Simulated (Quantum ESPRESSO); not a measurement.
## Worked example: self-consistent single point of FeS₂ (Pa-3, 12 atoms in the cell) in Quantum ESPRESSO

Method of the run: LDA (PW92), PseudoDojo standard norm-conserving (LDA) pseudopotentials (plane waves; Quantum ESPRESSO 7.5).

Input:

```fortran
&control
 calculation = 'scf'
 prefix = 'pwscf'
 outdir = './tmp/'
 pseudo_dir = './'
 tprnfor = .true.
 tstress = .true.
/
&system
 ibrav = 0
 nat = 12
 ntyp = 2
 ecutwfc = 90
 occupations = 'smearing'
 smearing = 'fd'
 degauss = 0.0036749
/
&electrons
 conv_thr = 1.0d-10
/
ATOMIC_SPECIES
Fe    55.8450  Fe.upf
S     32.0600  S.upf
CELL_PARAMETERS angstrom
   5.2818680000     0.0000000000     0.0000000000
   0.0000000000     5.2818680000     0.0000000000
   0.0000000000     0.0000000000     5.2818680000
ATOMIC_POSITIONS crystal
Fe    0.0000000000    0.5000000000    0.5000000000
Fe    0.5000000000    0.5000000000    0.0000000000
Fe    0.5000000000    0.0000000000    0.5000000000
Fe    0.0000000000    0.0000000000    0.0000000000
S     0.3853800000    0.1146200000    0.8853800000
S     0.6146200000    0.8853800000    0.1146200000
S     0.1146200000    0.8853800000    0.3853800000
S     0.8853800000    0.1146200000    0.6146200000
S     0.8853800000    0.3853800000    0.1146200000
S     0.1146200000    0.6146200000    0.8853800000
S     0.6146200000    0.6146200000    0.6146200000
S     0.3853800000    0.3853800000    0.3853800000
K_POINTS automatic
3 3 3  0 0 0
```

The program printed (abridged):

```
     Message from routine setup:
     using ibrav=0 with symmetry is DISCOURAGED, use correct ibrav instead
     G-vector sticks info
     --------------------
     sticks:   dense  smooth     PW     G-vecs:    dense   smooth      PW
     Sum        2861    2861    769               114617   114617   15967

     bravais-lattice index     =            0
     lattice parameter (alat)  =       9.9813  a.u.
     unit-cell volume          =     994.3957 (a.u.)^3
     number of atoms/cell      =           12
     number of atomic types    =            2
     number of electrons       =       112.00
     number of Kohn-Sham states=           67
     kinetic-energy cutoff     =      90.0000  Ry
     charge density cutoff     =     360.0000  Ry
     scf convergence threshold =      1.0E-10
     mixing beta               =       0.7000
     number of iterations used =            8  plain     mixing
     Exchange-correlation= SLA  PW   NOGX NOGC
                           (   1   4   0   0   0   0   0)

     crystal axes: (cart. coord. in units of alat)
               a(1) = (   1.000000   0.000000   0.000000 )
               a(2) = (   0.000000   1.000000   0.000000 )
               a(3) = (   0.000000   0.000000   1.000000 )

     reciprocal axes: (cart. coord. in units 2 pi/alat)
               b(1) = (  1.000000  0.000000  0.000000 )
               b(2) = (  0.000000  1.000000  0.000000 )
               b(3) = (  0.000000  0.000000  1.000000 )

     ./Fe.upf
     Pseudo is Norm-conserving + core correction, Zval = 16.0
     Using radial grid of 1408 points,  6 beta functions with:

     ./S.upf
     Pseudo is Norm-conserving + core correction, Zval =  6.0
     Using radial grid of 1132 points,  6 beta functions with:

     atomic species   valence    mass     pseudopotential
     Fe               16.00    55.84500     Fe( 1.00)
     S                 6.00    32.06000     S ( 1.00)

     24 Sym. Ops., with inversion, found (18 have fractional translation)

   Cartesian axes

     site n.     atom                  positions (alat units)
         1        Fe     tau(   1) = (   0.0000000   0.5000000   0.5000000  )
         2        Fe     tau(   2) = (   0.5000000   0.5000000   0.0000000  )
         3        Fe     tau(   3) = (   0.5000000   0.0000000   0.5000000  )
         4        Fe     tau(   4) = (   0.0000000   0.0000000   0.0000000  )
         5        S      tau(   5) = (   0.3853800   0.1146200   0.8853800  )
         6        S      tau(   6) = (   0.6146200   0.8853800   0.1146200  )
         7        S      tau(   7) = (   0.1146200   0.8853800   0.3853800  )
         8        S      tau(   8) = (   0.8853800   0.1146200   0.6146200  )
         9        S      tau(   9) = (   0.8853800   0.3853800   0.1146200  )
        10        S      tau(  10) = (   0.1146200   0.6146200   0.8853800  )
        11        S      tau(  11) = (   0.6146200   0.6146200   0.6146200  )
        12        S      tau(  12) = (   0.3853800   0.3853800   0.3853800  )

     number of k points=     4  Fermi-Dirac smearing, width (Ry)=  0.0037
                       cart. coord. in units 2pi/alat
        k(    1) = (   0.0000000   0.0000000   0.0000000), wk =   0.0740741
        k(    2) = (   0.0000000   0.0000000   0.3333333), wk =   0.4444444
        k(    3) = (   0.0000000   0.3333333   0.3333333), wk =   0.8888889
        k(    4) = (   0.3333333   0.3333333   0.3333333), wk =   0.5925926

     Dense  grid:   114617 G-vectors     FFT dimensions: (  64,  64,  64)

     Initial potential from superposition of free atoms

     starting charge     111.9985, renormalised to     112.0000

     Self-consistent Calculation

     iteration #  1     ecut=    90.00 Ry     beta= 0.70
     Davidson diagonalization with overlap
     ethr =  1.00E-02,  avg # of iterations =  3.0

     total energy              =   -1177.66235962 Ry
     estimated scf accuracy    <       2.75371050 Ry

     iteration #  2     ecut=    90.00 Ry     beta= 0.70
     Davidson diagonalization with overlap
     ethr =  2.46E-03,  avg # of iterations =  6.2

     total energy              =   -1174.91032542 Ry
     estimated scf accuracy    <      46.20462148 Ry

     iteration #  3     ecut=    90.00 Ry     beta= 0.70
     Davidson diagonalization with overlap
     ethr =  2.46E-03,  avg # of iterations =  6.0

     total energy              =   -1179.54449063 Ry
     estimated scf accuracy    <       0.03705747 Ry

   [... 7 blocks of this kind left out ...]

     iteration # 11     ecut=    90.00 Ry     beta= 0.70
     Davidson diagonalization with overlap
     ethr =  3.40E-12,  avg # of iterations =  1.0

     total energy              =   -1179.56557043 Ry
     estimated scf accuracy    <          8.0E-09 Ry

     iteration # 12     ecut=    90.00 Ry     beta= 0.70
     Davidson diagonalization with overlap
     ethr =  3.40E-12,  avg # of iterations =  3.0

     End of self-consistent calculation

          k = 0.0000 0.0000 0.0000 ( 14363 PWs)   bands (ev):

   -71.6516 -71.6512 -71.6512 -71.6512 -38.2459 -38.2459 -38.2459 -38.2429
   -38.2429 -38.2417 -38.2417 -38.2417 -37.9841 -37.9833 -37.9833 -37.9833
    -3.5895  -1.2545  -1.2545  -1.2545   1.4612   1.4612   1.4612   3.1796
     6.8552   6.8552   6.8552   7.7093   7.7093   7.7093   8.5751   8.5751
     8.7577   8.7577   8.7577   8.8430   9.8141   9.8141   9.8141  10.1671
    10.1671  11.2507  11.2507  11.2507  12.6079  12.6079  12.6079  13.3254
    13.3254  13.4358  13.4358  13.4358  13.5128  13.5128  13.5128  13.8120
    14.4388  15.5936  15.5936  15.5936  17.4567  17.4567  17.4567  17.5082
    17.5082  17.5082  18.2020

          k = 0.0000 0.0000 0.3333 ( 14358 PWs)   bands (ev):

   -71.6515 -71.6513 -71.6512 -71.6512 -38.2452 -38.2452 -38.2451 -38.2436
   -38.2426 -38.2424 -38.2424 -38.2420 -37.9839 -37.9835 -37.9834 -37.9834
    -3.1506  -2.0453  -1.1619  -1.1579   1.6077   1.6872   1.6920   2.4823
     6.3586   6.4761   6.5041   7.0885   7.3802   7.6949   8.5834   8.8519
     8.8805   9.0732   9.1683   9.8912   9.8964   9.9281  10.3464  10.5431
    10.7090  10.8580  11.1149  11.8443  12.7398  13.0029  13.0164  13.2167
    13.2545  13.3103  13.3946  13.4472  13.4989  13.6549  13.7877  13.8355
    15.3404  15.3886  15.6532  15.8843  16.2760  16.7866  16.9134  17.1061
    17.2612  17.3759  17.8270

   [... 2 blocks of this kind left out ...]

     the Fermi energy is    14.2114 ev

!    total energy              =   -1179.56557043 Ry
     estimated scf accuracy    <          1.1E-12 Ry
     smearing contrib. (-TS)   =      -0.00004233 Ry
     internal energy E=F+TS    =   -1179.56552810 Ry

     The total energy is F=E-TS. E is the sum of the following terms:
     one-electron contribution =    -577.51305575 Ry
     hartree contribution      =     355.43720825 Ry
     xc contribution           =    -192.73891090 Ry
     ewald contribution        =    -764.75076970 Ry

     convergence has been achieved in  12 iterations

     Forces acting on atoms (cartesian axes, Ry/au):

     atom    1 type  1   force =    -0.00000000    0.00000000    0.00000000
     atom    2 type  1   force =    -0.00000000    0.00000000    0.00000000
     atom    3 type  1   force =    -0.00000000    0.00000000    0.00000000
     atom    4 type  1   force =     0.00000000    0.00000000    0.00000000
     atom    5 type  2   force =    -0.01758031    0.01758031   -0.01758031
     atom    6 type  2   force =     0.01758031   -0.01758031    0.01758031
     atom    7 type  2   force =     0.01758031   -0.01758031   -0.01758031
     atom    8 type  2   force =    -0.01758031    0.01758031    0.01758031
     atom    9 type  2   force =    -0.01758031   -0.01758031    0.01758031
     atom   10 type  2   force =     0.01758031    0.01758031   -0.01758031
     atom   11 type  2   force =     0.01758031    0.01758031    0.01758031
     atom   12 type  2   force =    -0.01758031   -0.01758031   -0.01758031

     Total force =     0.086126     Total SCF correction =     0.000001

          total   stress  (Ry/bohr**3)                   (kbar)     P=        5.58
   0.00003796   0.00000000   0.00000000            5.58        0.00        0.00
   0.00000000   0.00003796   0.00000000            0.00        5.58        0.00
   0.00000000   0.00000000   0.00003796            0.00        0.00        5.58

   JOB DONE.
```

The run converged in 12 iterations.

The starting cell comes from a database of computed structures (which also holds hypothetical and non-ambient phases and stackings), without a prior relaxation at this level. Its lattice was rescaled by a random factor within 2.5 % of one.

Cost on one core of a shared machine: roughly 2 min.
